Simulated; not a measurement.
Start of a relaxation of fcc Al (1 1 0) on zinc-blende ZnS (1 1 0) (film strained to the substrate, started from cuts of the bulks and a machine-learned relaxation; slabs S8Zn8 and Al16, which can lie off the formulas), prepared with a machine-learned potential:

```
CELL_PARAMETERS angstrom
      3.84919     0.00000     0.00091
      3.84919     5.44358     0.00306
     -0.31400    -1.34956    28.75031
ATOMIC_POSITIONS crystal
  S  0.50533 0.26983 0.04625
  S  0.49095 0.77320 0.10846
  S  0.47747 0.28714 0.17746
  S  0.46808 0.80150 0.24406
  S  0.45811 0.31773 0.31201
  S  0.44570 0.83572 0.37848
  S  0.43505 0.35484 0.44716
  S  0.42396 0.88106 0.50966
  Zn 0.74202 0.02221 0.11083
  Zn 0.72513 0.53372 0.03752
  Zn 0.71880 0.05097 0.24494
  Zn 0.72604 0.53817 0.17699
  Zn 0.69453 0.08679 0.37891
  Zn 0.70914 0.56663 0.31109
  Zn 0.64404 0.14532 0.51730
  Zn 0.68601 0.60314 0.44505
  Al 0.60138 0.03480 0.63835
  Al 0.08884 0.54402 0.64218
  Al 0.83591 0.28861 0.59167
  Al 0.37087 0.77334 0.58486
  Al 0.08087 0.56217 0.74947
  Al 0.57893 0.06392 0.75113
  Al 0.33287 0.80406 0.69652
  Al 0.84296 0.29813 0.69475
  Al 0.55485 0.09334 0.85973
  Al 0.06538 0.58832 0.86212
  Al 0.81731 0.32896 0.80550
  Al 0.32261 0.82523 0.80595
  Al 0.02205 0.62762 0.96658
  Al 0.55593 0.11270 0.97042
  Al 0.29536 0.85841 0.91385
  Al 0.80051 0.35291 0.91885
```

Computed with PBE (plane waves to 420 eV, PAW). Scalar-relativistic, without spin–orbit coupling; the runs are not spin-polarised. Its k-point mesh 10×6×1, Fermi–Dirac width 0.05 eV.

Held fixed: cell quantities a, b, gamma; free forces relaxed under 0.04 eV/Å.

**Question.** What does it relax into, and how much energy is released?

**Answer.** The energy falls by 0.233 eV, and the end has space group P1.

```
CELL_PARAMETERS angstrom
      3.84912     0.00005     0.02385
      3.84921     5.44357    -0.00193
     -0.14254    -1.49696    28.48265
ATOMIC_POSITIONS crystal
  S  0.61188 0.21664 0.04391
  S  0.57902 0.73109 0.10907
  S  0.55976 0.24972 0.17693
  S  0.53841 0.76948 0.24407
  S  0.51715 0.29006 0.31201
  S  0.49685 0.81064 0.37923
  S  0.47420 0.33278 0.44693
  S  0.46738 0.85705 0.51247
  Zn 0.83390 0.97551 0.11007
  Zn 0.83773 0.48656 0.03793
  Zn 0.78801 0.01974 0.24446
  Zn 0.81112 0.49836 0.17635
  Zn 0.74794 0.05952 0.37962
  Zn 0.76701 0.54007 0.31163
  Zn 0.68994 0.13097 0.51791
  Zn 0.72916 0.57709 0.44619
  Al 0.53258 0.07426 0.64419
  Al 0.02970 0.58274 0.64517
  Al 0.77920 0.31873 0.59536
  Al 0.33096 0.80728 0.59018
  Al 0.01196 0.59838 0.75158
  Al 0.50372 0.10167 0.75206
  Al 0.26524 0.84123 0.70057
  Al 0.76905 0.33829 0.69857
  Al 0.48585 0.11858 0.85572
  Al 0.98299 0.62195 0.85752
  Al 0.74736 0.36171 0.80487
  Al 0.24627 0.85837 0.80416
  Al 0.94576 0.64656 0.96075
  Al 0.49228 0.14245 0.96571
  Al 0.22285 0.88751 0.91125
  Al 0.72176 0.37952 0.91165
```
